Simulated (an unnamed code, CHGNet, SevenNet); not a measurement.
**Ladder of methods for the elastic constant C12 of AlB2-type TiB₂**

Reference value: 48 GPa (measured, temperature not stated, not corrected to a static lattice; as tabulated in Liu et al. (2023), arXiv:2002.00005).

| level (code) | value (GPa) | cell (Å³/atom) | difference (%) |
|---|---|---|---|
| CHGNet 0.3.0 | 232 | 8.56 | +383 |
| SevenNet-0 | 213 | 8.59 | +344 |
| SevenNet-l3i5 | 155 | 8.58 | +223 |
| LDA (unnamed code) | 76.0 | 8.17 | +58 |
| PBE (unnamed code) | 67.9 | 8.56 | +41 |
| PBEsol (unnamed code) | 70.7 | 8.37 | +47 |
| PBE-D3(BJ) (unnamed code) | 67.4 | 8.29 | +40 |
| r²SCAN (unnamed code) | 65.9 | 8.51 | +37 |

Of the ranked levels r²SCAN (+37 %) comes nearest. Farthest off among them: CHGNet 0.3.0 (+383 %). All 8 levels lie above the reference. The very large misses are those of the three machine-learned potentials. The density functionals' misses look large in per cent partly because C12 itself is small.

The measured value isn't corrected to a static lattice, so vibrations enter the comparison. The crystal itself was run without spin with LDA, PBE, PBEsol, PBE-D3(BJ), r²SCAN; a magnetic state was not tried in these runs. PBE-D3(BJ): the dispersion coefficients are held fixed in the derivatives. Each level is taken at its own relaxed cell. Cutoffs differ between the levels. The unnamed code's density-functional and Hartree–Fock values are scalar-relativistic unless marked +SOC, with PAW data made under PBE.

Machine-learned potentials (CHGNet 0.3.0, SevenNet-0, SevenNet-l3i5) are trained on PBE and PBE+U data, yet their C12 lies far above the 67.9 GPa of PBE itself, so most of their miss is the potentials' own and not that of the functional behind them.

Differences are worked out from the printed values.

The unnamed code is a program for electronic structure.
